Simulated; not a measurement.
A periodic model of silicon, P on a Si site: The frame is taken from a snapshot of dynamics held at 350 K (mean kinetic temperature of the stretch 380 K), run with the CHGNet potential and a short-range wall. The name is that of the starting crystal, which the dynamics can distort; the cell is held at a set size, which can lie a per cent or two off the relaxed lattice, and any defect was built in by hand and is neutral. The stretch lasted under a few ps.

```xyz
64
Lattice="10.9812 0.0000 0.0000 0.0000 10.9812 0.0000 0.0000 0.0000 10.9812" Properties=species:S:1:pos:R:3 pbc="T T T"
Si     0.0697     0.2281     2.7190
Si     1.5806     3.9618     1.3975
Si    10.9585     2.7671    10.7934
Si     1.5730     1.4000     4.1618
Si     2.8550     0.1615     0.0745
Si     4.2990     4.1251     4.1098
Si     2.8256     2.6780     2.6915
Si     4.1643     1.4232     1.3151
Si    10.8363    10.8044     8.1799
Si     1.2468     4.0036     7.0280
Si     0.0934     2.6693     5.4618
Si     1.3768     1.2891     9.5804
Si     2.8145    10.8066     5.5604
Si     4.0624     4.0247     9.5646
Si     2.7288     2.6696     8.2631
Si     4.1102     1.2915     6.7595
Si     0.0060     5.5312     2.8206
Si     1.3723     9.7193     1.4363
Si    10.9603     8.3479     0.2101
Si     1.4450     6.9097     4.1850
Si     2.7917     5.5451     0.0023
Si     4.1203     9.5023     4.1462
Si     2.7078     8.3429     2.7539
Si     4.1207     6.9485     1.3683
Si    10.8923     5.4793     8.1910
Si     1.4447     9.5003     6.9483
Si     0.1884     8.3815     5.4218
Si     1.2675     6.8236     9.6957
Si     2.7266     5.4100     5.6229
Si     4.0817     9.7475     9.5377
Si     2.6154     8.0524     8.1997
Si     4.0541     6.8334     6.8832
Si     5.4769    10.9269     2.7795
Si     6.9764     4.2871     1.2941
Si     5.5416     2.9073     0.0247
Si     6.7875     1.4667     4.0371
Si     8.3315    10.9694    10.9708
Si     9.6883     4.0927     4.1715
Si     8.1993     2.7648     2.7119
Si     9.6780     1.3027     1.3361
Si     5.5130     0.0033     8.0694
Si     6.8043     4.0043     6.8070
Si     5.3656     2.6809     5.4489
Si     6.7303     1.4200     9.5468
Si     8.1586     0.0598     5.4372
Si     9.5250     4.1796     9.6245
Si     8.2297     2.6668     8.3245
Si     9.5518     1.4741     6.7050
Si     5.5927     5.5972     2.7782
Si     6.9146     9.6738     1.4003
Si     5.4380     8.3122    10.9479
Si     6.8503     6.8200     4.2080
Si     8.1513     5.6672    10.9112
Si     9.7376     9.5945     4.0233
P      8.2446     8.2398     2.8532
Si     9.4644     6.8525     1.4304
Si     5.3859     5.4276     8.2785
Si     6.9232     9.5730     6.9761
Si     5.5423     8.1414     5.6037
Si     6.5496     7.0103     9.4068
Si     8.2307     5.3861     5.4921
Si     9.5815     9.4047     9.6562
Si     8.2636     8.2086     8.2801
Si     9.5339     6.8729     6.7928
```

These are PBE, scalar-relativistic without spin-orbit coupling (plane waves to 420 eV, PAW) values and carry that method's errors. Sampling: a 2×2×2 Γ-centred mesh; Fermi-Dirac width 0.02 eV; collinear spin, started from a total moment of 1 μB (the moments died out).

Q: What static pressure (without the ions' kinetic part) does the frame have on this sampling and cutoff?

A: -0.74 GPa

Q: What forces act on the atoms?

A: 
```tsv
atom	Fx	Fy	Fz
Si1	0.50	-1.54	1.00
Si2	-2.49	1.95	-1.36
Si3	0.69	-0.24	1.63
Si4	-0.50	-0.84	0.25
Si5	-1.57	-1.66	-1.32
Si6	-2.02	0.70	-0.41
Si7	1.32	0.30	1.53
Si8	1.69	0.25	0.94
Si9	0.68	1.04	-0.04
Si10	0.97	0.38	-1.04
Si11	0.00	0.68	0.07
Si12	-0.76	-0.35	-0.22
Si13	-0.58	0.53	-0.55
Si14	0.02	0.91	0.91
Si15	0.00	-0.68	-0.63
Si16	-0.54	0.56	0.78
Si17	0.53	-0.44	-0.56
Si18	0.65	0.88	-0.20
Si19	-0.13	-1.35	-0.69
Si20	0.10	-0.79	-0.47
Si21	-0.12	-0.94	0.09
Si22	0.98	0.21	0.28
Si23	0.14	-1.18	-0.15
Si24	0.00	-0.05	0.34
Si25	-0.33	0.53	0.70
Si26	-0.86	1.25	-0.14
Si27	-1.65	-1.30	0.40
Si28	-0.34	0.04	0.18
Si29	-0.14	-0.39	-1.01
Si30	-0.32	-0.81	0.05
Si31	1.05	0.80	1.58
Si32	0.53	-0.68	0.14
Si33	-0.20	0.52	-0.19
Si34	-0.63	-0.64	1.05
Si35	-0.20	-0.72	-0.20
Si36	0.05	-0.85	0.35
Si37	-0.98	-0.14	-0.57
Si38	-0.34	-0.26	-0.63
Si39	1.01	0.26	-0.42
Si40	-0.78	2.07	-0.73
Si41	-0.40	0.21	1.32
Si42	0.00	0.33	0.98
Si43	1.35	0.03	0.27
Si44	0.61	-0.82	0.96
Si45	0.27	-0.73	-0.42
Si46	-0.07	0.25	-0.27
Si47	-0.01	0.88	-1.16
Si48	0.12	-1.39	1.36
Si49	-0.70	-0.45	-1.18
Si50	-0.11	-0.66	-0.27
Si51	-0.02	0.79	0.36
Si52	0.94	0.38	0.12
Si53	-0.30	0.35	-1.14
Si54	-0.54	1.37	0.49
P55	-0.38	0.01	-0.38
Si56	1.25	0.38	0.35
Si57	0.07	-0.55	-1.50
Si58	0.34	0.25	-1.47
Si59	-0.39	0.82	-0.13
Si60	1.92	-0.53	1.19
Si61	-0.03	0.13	0.12
Si62	0.44	1.52	0.45
Si63	-0.77	-0.92	-0.56
Si64	0.97	0.35	-0.23
```
(forces in eV/Å)
